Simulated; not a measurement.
**A short convergence ladder for FeAuO₂ (R3m, 4 atoms in the cell)**

```xyz
4
Lattice="1.5185 0.8767 6.1490 -1.5185 0.8767 6.1490 0.0000 -1.7535 6.1490" Properties=species:S:1:pos:R:3 pbc="T T T"
Fe     0.0000     0.0000     0.0500
Au     0.0000     0.0000     9.2236
O      0.0000     0.0000     7.1754
O      0.0000     0.0000    11.2717
```
Moments meant for the start (each program seeds them in its own way; μB, in the order of the atoms Fe Au O O): 4.0 0.0 0.0 0.0.

Base method: PBEsol+U, default PAW files made with PBE (plane waves).

Base settings: basis.ecutwfc = 420 eV; kpoints.mp_grid.grid = 9 9 9; hamiltonian.xc = pbesol; hamiltonian.pseudopotentials = {kind: paw} (the program's default PAW files); hamiltonian.hubbard.sites = [{species: Fe, l: d, u_eff: 5.3}] eV; magnetization.spin_polarized = true; scf.occupations.method = fermi_dirac; scf.occupations.width = 0.05 eV.

**The width of Fermi-Dirac smearing**

The mesh stays at the base's, so the ladder's end is converged at best in this setting alone.

In metals, narrow widths need finer meshes than wide ones. Here the base run has a gap of 0.35 eV on its mesh, so the narrow widths change little.

Pressure and forces are not tabulated.

The net moment falls smoothly as the width grows, since wide smearing moves electrons from filled majority-spin levels into empty minority-spin ones. This is no switch to another magnetic state.

These are the values that this program gave, and no reference: magnets with a U can end in a higher state.

```tsv
scf.occupations.width	free energy less the last step's (meV/atom)	energy extrapolated to zero width less the last step's (meV/atom)	net moment (μB/atom)
1 eV	-566.55	129.20	0.971
0.5 eV	-94.61	33.47	1.146
0.2 eV	-6.57	4.03	1.227
0.1 eV	-0.52	0.56	1.245
0.02 eV	0.00	0.00	1.250
```

Widest scf.occupations.width that holds the free energy within 5 meV/atom of the last step, with all finer ones: 0.1 eV; the step before is off by 6.6 meV/atom.

Widest scf.occupations.width that holds the energy extrapolated to zero width within 2 meV/atom of the last step, with all finer ones: 0.1 eV; the step before is off by 4.0 meV/atom.

Widest scf.occupations.width that holds the net moment within 0.05 μB/atom of the last step, with all finer ones: 0.2 eV; the step before is off by 0.10 μB/atom.

On the base run: the starting cell comes from a database of computed structures (which also holds hypothetical and non-ambient phases and stackings), without a prior relaxation at this level. Its lattice was rescaled by up to half a per cent. One atom was moved a little off its site on purpose. With one magnetic atom in the cell only a parallel order is possible. With U or open f shells several self-consistent states can exist. The program's pressure includes its estimate of the finite-basis (Pulay) stress.

Keys are those of the program.
